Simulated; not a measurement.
A geometry from early in the relaxation of the (100) surface of silicon, 2 pairs of surface atoms bonded, Ge on one of 4 atoms under the surface, Cl on every dangling bond (bottom of the slab: built like the top, H on every dangling bond, free).

```yaml
crystal:
  lattice:
    - [7.73575, 0.00000, 0.00000]
    - [0.00000, 7.73575, 0.00000]
    - [0.00000, 0.00000, 32.00000]
  atoms:
    - { symbol: Si, position: [0.00000, 0.10077, 0.29793] }
    - { symbol: Si, position: [0.00000, 0.39923, 0.29793] }
    - { symbol: Si, position: [0.50000, 0.10077, 0.29793] }
    - { symbol: Si, position: [0.50000, 0.39923, 0.29793] }
    - { symbol: Si, position: [0.25000, 0.50000, 0.34067] }
    - { symbol: Si, position: [0.25000, 0.00000, 0.34067] }
    - { symbol: Si, position: [0.75000, 0.50000, 0.34067] }
    - { symbol: Si, position: [0.75000, 0.00000, 0.34067] }
    - { symbol: Si, position: [0.25000, 0.25000, 0.38340] }
    - { symbol: Si, position: [0.25000, 0.75000, 0.38340] }
    - { symbol: Si, position: [0.75000, 0.25000, 0.38340] }
    - { symbol: Si, position: [0.75000, 0.75000, 0.38340] }
    - { symbol: Si, position: [0.50000, 0.75000, 0.42614] }
    - { symbol: Si, position: [0.50000, 0.25000, 0.42614] }
    - { symbol: Si, position: [0.00000, 0.75000, 0.42614] }
    - { symbol: Si, position: [0.00000, 0.25000, 0.42614] }
    - { symbol: Si, position: [0.50000, 0.50000, 0.46887] }
    - { symbol: Si, position: [0.50000, 0.00000, 0.46887] }
    - { symbol: Si, position: [0.00000, 0.50000, 0.46887] }
    - { symbol: Si, position: [0.00000, 0.00000, 0.46887] }
    - { symbol: Si, position: [0.75000, 0.00000, 0.51161] }
    - { symbol: Si, position: [0.75000, 0.50000, 0.51161] }
    - { symbol: Si, position: [0.25000, 0.00000, 0.51161] }
    - { symbol: Si, position: [0.25000, 0.50000, 0.51161] }
    - { symbol: Si, position: [0.75000, 0.75000, 0.55434] }
    - { symbol: Si, position: [0.75000, 0.25000, 0.55434] }
    - { symbol: Si, position: [0.25000, 0.75000, 0.55434] }
    - { symbol: Si, position: [0.25000, 0.25000, 0.55434] }
    - { symbol: Si, position: [0.00000, 0.25000, 0.59707] }
    - { symbol: Si, position: [0.00000, 0.75000, 0.59707] }
    - { symbol: Si, position: [0.50000, 0.25000, 0.59707] }
    - { symbol: Si, position: [0.50000, 0.75000, 0.59707] }
    - { symbol: Ge, position: [0.00000, 0.00000, 0.63981] }
    - { symbol: Si, position: [0.00000, 0.50000, 0.63981] }
    - { symbol: Si, position: [0.50000, 0.00000, 0.63981] }
    - { symbol: Si, position: [0.50000, 0.50000, 0.63981] }
    - { symbol: Si, position: [0.25000, 0.39923, 0.68254] }
    - { symbol: Si, position: [0.25000, 0.10077, 0.68254] }
    - { symbol: Si, position: [0.75000, 0.39923, 0.68254] }
    - { symbol: Si, position: [0.75000, 0.10077, 0.68254] }
    - { symbol: H, position: [0.00000, 0.04793, 0.25348] }
    - { symbol: H, position: [0.00000, 0.45207, 0.25348] }
    - { symbol: H, position: [0.50000, 0.04793, 0.25348] }
    - { symbol: H, position: [0.50000, 0.45207, 0.25348] }
    - { symbol: Cl, position: [0.25000, 0.47528, 0.74652] }
    - { symbol: Cl, position: [0.25000, 0.02472, 0.74652] }
    - { symbol: Cl, position: [0.75000, 0.47528, 0.74652] }
    - { symbol: Cl, position: [0.75000, 0.02472, 0.74652] }
```

Slab: 48 atoms, 15.8 Å thick at the start with caps and adatoms; k 4x4x1, smearing 0.025 eV, dipole-corrected; one frame; start symmetry kept, larger cells not searched; no spin, no spin-orbit, no U.

Which of the free atoms feel forces over three tenths of the largest in PBE, and what are they? Held atoms (counted from 1): 17, 18, 19, 20, 21, 22, 23, 24.



```tsv
atom	Fx (eV/Å)	Fy	Fz
Si1	0.00	-1.29	1.60
Si2	0.00	1.29	1.60
Si3	0.00	-1.29	1.60
Si4	0.00	1.29	1.60
Si37	0.01	1.84	-0.32
Si39	-0.01	1.84	-0.32
Si38	0.30	-1.72	-0.14
Si40	-0.30	-1.72	-0.14
Si5	0.00	-1.24	-1.22
Si6	0.00	1.24	-1.22
Si7	0.00	-1.24	-1.22
Si8	0.00	1.24	-1.22
Si35	0.00	1.10	1.24
Si36	0.00	-1.09	1.23
Si34	0.00	-1.09	1.20
Ge33	0.00	0.76	1.38
Cl45	0.00	-0.03	-0.95
Cl46	0.00	0.03	-0.95
Cl47	0.00	-0.03	-0.95
Cl48	0.00	0.03	-0.95
Si29	0.00	0.43	-0.61
```
